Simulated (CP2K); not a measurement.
CP2K run on CdCO₃ (R-3c, 10 atoms in the cell): self-consistent single point

Method: PBEsol, GPW, DZVP-MOLOPT-SR-GTH basis, GTH-PBE potentials (GTH_POTENTIALS) (CP2K).

The input file:

```
&GLOBAL
  PROJECT bulk
  RUN_TYPE ENERGY_FORCE
  PRINT_LEVEL LOW
&END GLOBAL
&FORCE_EVAL
  METHOD Quickstep
  STRESS_TENSOR ANALYTICAL
  &DFT
    BASIS_SET_FILE_NAME BASIS_MOLOPT
    POTENTIAL_FILE_NAME GTH_POTENTIALS
    &QS
      METHOD GPW
      EPS_DEFAULT 1E-10
    &END QS
    &MGRID
      CUTOFF 500
      REL_CUTOFF 50
      NGRIDS 5
    &END MGRID
    &SCF
      SCF_GUESS ATOMIC
      EPS_SCF 1E-7
      MAX_SCF 100
      ADDED_MOS 12
      &DIAGONALIZATION
        ALGORITHM STANDARD
      &END DIAGONALIZATION
      &MIXING
        METHOD BROYDEN_MIXING
        ALPHA 0.2
        NBUFFER 10
      &END MIXING
    &END SCF
    &KPOINTS
      SCHEME MONKHORST-PACK 6 6 6
      GAMMA_CENTERED T
    &END KPOINTS
    &XC
      &XC_FUNCTIONAL
        &PBE
          PARAMETRIZATION PBESOL
        &END PBE
      &END XC_FUNCTIONAL
    &END XC
    &PRINT
      &MO
        EIGENVALUES T
        OCCUPATION_NUMBERS T
        NDIGITS 8
        FILENAME mo
        &EACH
          QS_SCF 0
        &END EACH
        ADD_LAST NUMERIC
      &END MO
      &MULLIKEN OFF
      &END MULLIKEN
    &END PRINT
  &END DFT
  &SUBSYS
    &CELL
      A 6.29814000 0.00000000 0.00000000
      B 4.25298600 4.64528500 0.00000000
      C 4.25298600 1.87243900 4.25119300
      PERIODIC XYZ
    &END CELL
    &COORD
      Cd       0.00000000     0.00000000     0.00000000
      Cd       7.40205600     3.25886200     2.12559650
      C        3.70102800     1.62943100     1.06279825
      C       11.10308400     4.88829300     3.18839475
      O        7.95401400     5.55202360     2.17079518
      O        6.85009800     0.96570040     2.08039782
      O        8.48704658     3.01385248     4.20599432
      O        6.31706542     3.50387152     0.04519868
      O        9.46613542     2.84014092     1.06279825
      O        5.33797658     3.67758308     3.18839475
    &END COORD
    &KIND Cd
      BASIS_SET DZVP-MOLOPT-SR-GTH
      POTENTIAL GTH-PBE-q12
    &END KIND
    &KIND C
      BASIS_SET DZVP-MOLOPT-SR-GTH
      POTENTIAL GTH-PBE-q4
    &END KIND
    &KIND O
      BASIS_SET DZVP-MOLOPT-SR-GTH
      POTENTIAL GTH-PBE-q6
    &END KIND
  &END SUBSYS
  &PRINT
    &FORCES ON
    &END FORCES
    &STRESS_TENSOR ON
    &END STRESS_TENSOR
  &END PRINT
&END FORCE_EVAL
```

The program printed (abridged):

```
 GLOBAL| Method name                                                        CP2K
 GLOBAL| Project name                                                       bulk
 GLOBAL| Run type                                                   ENERGY_FORCE

 TOTAL NUMBERS AND MAXIMUM NUMBERS

  Total number of            - Atomic kinds:                                   3
                             - Atoms:                                         10
                             - Shell sets:                                    10
                             - Shells:                                        54
                             - Primitive Cartesian functions:                 50
                             - Cartesian basis functions:                    172
                             - Spherical basis functions:                    154

  Maximum angular momentum of- Orbital basis functions:                        3
                             - Local part of the GTH pseudopotential:          2
                             - Non-local part of the GTH pseudopotential:      4

 SCF PARAMETERS         Density guess:                                    ATOMIC
                        max_scf:                                             100
                        max_diis:                                              4
                        eps_scf:                                        1.00E-07
                        eps_diis:                                       1.00E-01
                        eps_eigval:                                     1.00E-05
                        level_shift [a.u.]:                             0.000000
                        added MOs                                        12    0
                        Mixing method:                            BROYDEN_MIXING
                                                charge density mixing in g-space
                        No outer SCF

 Extrapolation method: initial_guess

 Number of electrons:                                                         68
 Number of occupied orbitals:                                                 34
 Number of molecular orbitals:                                                46

 Number of orbital functions:                                                154
 Number of independent orbital functions:                                    154

 SCF WAVEFUNCTION OPTIMIZATION

  Step     Update method      Time    Convergence         Total energy    Change
     1 NoMix/Diag. 0.20E+00      -     1.92386837      -199.3127937047 -1.99E+02
     2 Broy./Diag. 0.20E+00      -     0.13901891      -192.0936745002  7.22E+00
     3 Broy./Diag. 0.20E+00      -     0.12455663      -196.9242994859 -4.83E+00
     4 Broy./Diag. 0.20E+00      -     0.01952395      -199.5279305338 -2.60E+00
     5 Broy./Diag. 0.20E+00      -     0.01600996      -199.1602758190  3.68E-01
     6 Broy./Diag. 0.20E+00      -     0.00441722      -199.3219182799 -1.62E-01
     7 Broy./Diag. 0.20E+00      -     0.00153571      -199.2653737916  5.65E-02
   [... 3 lines left out ...]
    11 Broy./Diag. 0.20E+00      -     0.00000272      -199.2847371937  1.04E-03
    12 Broy./Diag. 0.20E+00      -     0.00001158      -199.2849180311 -1.81E-04
    13 Broy./Diag. 0.20E+00      -     0.00000030      -199.2849528827 -3.49E-05
    14 Broy./Diag. 0.20E+00      -     0.00000157      -199.2849380823  1.48E-05
    15 Broy./Diag. 0.20E+00      -     0.00000002      -199.2849264617  1.16E-05

  *** SCF run converged in    15 steps ***

  Electronic density on regular grids:        -67.9999999909        0.0000000091
  Core density on regular grids:               67.9999999957       -0.0000000043
  Total charge density on r-space grids:        0.0000000048
  Total charge density g-space grids:           0.0000000048

  Overlap energy of the core charge distribution:               0.00000012350615
  Self energy of the core charge distribution:               -423.54234929275447
  Core Hamiltonian energy:                                    127.12881733712827
  Hartree energy:                                             134.32332726697990
  Exchange-correlation energy:                                -37.19472189657795

  Total energy:                                              -199.28492646171810

 ENERGY| Total FORCE_EVAL ( QS ) energy [hartree]           -199.284926998435878

 FORCES| Atomic forces [hartree/bohr]
 FORCES|   Atom     x               y               z               |f|
 FORCES|      1 -1.45298019E-08 -5.39074902E-09 -4.84799150E-09   1.62381754E-08
 FORCES|      2 -1.79397237E-08 -8.12149143E-09 -8.39578941E-09   2.14075124E-08
 FORCES|      3 -2.23915935E-08 -2.35296156E-08 -7.65747743E-09   3.33715932E-08
 FORCES|      4  2.28735789E-08  1.47619101E-08  1.73187827E-08   3.22653814E-08
 FORCES|      5  1.87328915E-08  1.20178325E-02 -1.84251009E-02   2.19980145E-02
 FORCES|      6 -1.09637217E-08 -1.20178190E-02  1.84250923E-02   2.19979999E-02
 FORCES|      7 -8.86383274E-03  8.11549583E-03  1.84252744E-02   2.19981713E-02
 FORCES|      8  8.86384564E-03 -8.11548904E-03 -1.84252575E-02   2.19981598E-02
 FORCES|      9  8.86390859E-03 -2.01333617E-02 -8.31983795E-08   2.19982074E-02
 FORCES|     10 -8.86389717E-03  2.01333638E-02  7.85274640E-08   2.19982047E-02
 FORCES| Sum     9.70366183E-11  2.88515531E-11  3.24635003E-11
 FORCES| Total atomic force                                       1.06312729E-10

 STRESS| Analytical stress tensor [bar]
 STRESS|                        x                   y                   z
 STRESS|      x       -5.49327293647E+04   2.45916361853E+04   1.60399199250E+04
 STRESS|      y        2.45916361853E+04  -9.99633036861E+04   7.06137042444E+03
 STRESS|      z        1.60399199250E+04   7.06137042444E+03  -1.06183458516E+05
 STRESS| 1/3 Trace                                            -8.70264971889E+04
```

The run converged in 15 iterations.

The starting cell comes from a database of computed structures (which also holds hypothetical and non-ambient phases and stackings), without a prior relaxation at this level. Its lattice was rescaled by a random factor within 2.5 % of one. Values carry the incompleteness of an atom-centred basis. The potentials were made for another functional than the one used. With a pressure of about -9 GPa the cell is away from its equilibrium volume at this level. Forces in this geometry exceed 1 eV/Å.

Cost on one core of a shared machine: roughly 3 min.
